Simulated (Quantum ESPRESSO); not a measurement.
Quantum ESPRESSO 7.5, DFT, PBE, plane waves, PseudoDojo 0.5 standard norm-conserving PBE (local tails restored to the Coulomb form): 3C-SiC, 2 atoms. Basis and mesh were picked for this test and aren't claimed converged.

cell: 3.08, 3.08, 3.08 Å; 60, 60, 60°
task: scf
k mesh: 10×10×10
ecutwfc: 82 Ry
ecutrho: 328 Ry
occupations: fixed
nosym: true
conv_thr: 2e-09 Ry
tprnfor: true
tstress: false
k-point pools (-nk): 16
diagonalization: david (default)
mixing_mode: plain (default)
mixing_beta: 0.7 (default)
mixing_ndim: 8 (default)
k-points computed: 504
bands: 4
electrons: 8
G-vectors of the density: 14163
FFT grid: 36×36×36

Hardware: Intel Xeon 6 (Granite Rapids), 96 cores on 1 socket, 2 hardware threads a core, 3 L3 cache groups, 3 NUMA nodes.

Run on 16 ranks, it takes 4.8 s from launch to exit:

```bash
OMP_NUM_THREADS=1 mpirun -np 16 pw.x -nk 16 -in pw.in
```

From its output:

```
     Parallel version (MPI & OpenMP), running on      16 processor cores
     Number of MPI processes:                16
     Threads/MPI process:                     1
     K-points division:     npool     =      16
     Subspace diagonalization in iterative solution of the eigenvalue problem:
     a serial algorithm will be used
     Using Slab Decomposition
     number of atoms/cell      =            2
     number of electrons       =         8.00
     number of Kohn-Sham states=            4
     kinetic-energy cutoff     =      82.0000  Ry
     charge density cutoff     =     328.0000  Ry
     scf convergence threshold =      2.0E-09
     mixing beta               =       0.7000
     number of iterations used =            8  plain     mixing
     No symmetry found
     number of k points=   504
     Dense  grid:    14163 G-vectors     FFT dimensions: (  36,  36,  36)
     Estimated max dynamical RAM per process >      17.09 MB
     Estimated total dynamical RAM >     221.60 MB
...
     init_run     :      0.57s CPU      0.58s WALL (       1 calls)
     electrons    :      3.48s CPU      3.54s WALL (       1 calls)
     forces       :      0.04s CPU      0.04s WALL (       1 calls)

     Called by init_run:
     wfcinit      :      0.24s CPU      0.25s WALL (       1 calls)
     potinit      :      0.04s CPU      0.04s WALL (       1 calls)
     hinit0       :      0.28s CPU      0.28s WALL (       1 calls)

     Called by electrons:
     c_bands      :      2.86s CPU      2.89s WALL (      14 calls)
     sum_band     :      0.45s CPU      0.46s WALL (      14 calls)
     v_of_rho     :      0.13s CPU      0.15s WALL (      15 calls)
     mix_rho      :      0.02s CPU      0.02s WALL (      14 calls)

     Called by c_bands:
     init_us_2    :      0.28s CPU      0.29s WALL (     960 calls)
     cegterg      :      2.20s CPU      2.22s WALL (     448 calls)

     Called by *egterg:
     cdiaghg      :      0.03s CPU      0.04s WALL (    1645 calls)
     h_psi        :      2.21s CPU      2.23s WALL (    1677 calls)
     g_psi        :      0.03s CPU      0.03s WALL (    1197 calls)

     Called by h_psi:
     h_psi:calbec :      0.10s CPU      0.10s WALL (    1677 calls)
     vloc_psi     :      2.03s CPU      2.05s WALL (    1677 calls)
     add_vuspsi   :      0.07s CPU      0.07s WALL (    1677 calls)

     General routines
     calbec       :      0.10s CPU      0.11s WALL (    1805 calls)
     fft          :      0.18s CPU      0.18s WALL (     160 calls)
     ffts         :      0.00s CPU      0.00s WALL (      14 calls)
     fftw         :      1.99s CPU      2.01s WALL (   13852 calls)

     Parallel routines

     PWSCF        :      4.14s CPU      4.21s WALL
```

Each time is the median wall time of two to five repeats, run one at a time on the otherwise empty machine; start-up is included. Unless noted, each process is bound to its own block of adjacent cores. The build: conda-forge: Open MPI 5.0, OpenMP, OpenBLAS 0.3.34 (pthreads), FFTW, ScaLAPACK, ELPA; another build can shift the numbers. Scratch files lie in a memory file system.

What holds this run back, and which change relieves it on the same cores with the result kept within 1.0 meV/atom in energy?

The largest part is FFTs of H·ψ (vloc_psi), 43 % of the time from launch to exit. One change that relieves it (others may too): going from nosym = true, noinv = false (default) to nosym = false (default), noinv = true, one of the fastest among the values tried that keep the result: 4.8 s to 1.6 s (2.9× as fast). The largest move is in FFTs of H·ψ (vloc_psi): 2.0 s to 0.35 s. SCF iterations go from 14 to 10. These two results differ by: energy under 0.001 meV/atom. Others tried: noinv = false (default), nosym = false (default) (1.7 s); noinv = true, nosym = true (8.1 s). The gain comes from nosym = false, which cuts the k-points from 504 to 47. Setting noinv = true as well isn't needed: it raises them to 73, and the small lead over the defaults goes with fewer SCF iterations here (10 against 16). Launch, exit and the like take 0.58 s of the 1.6 s.
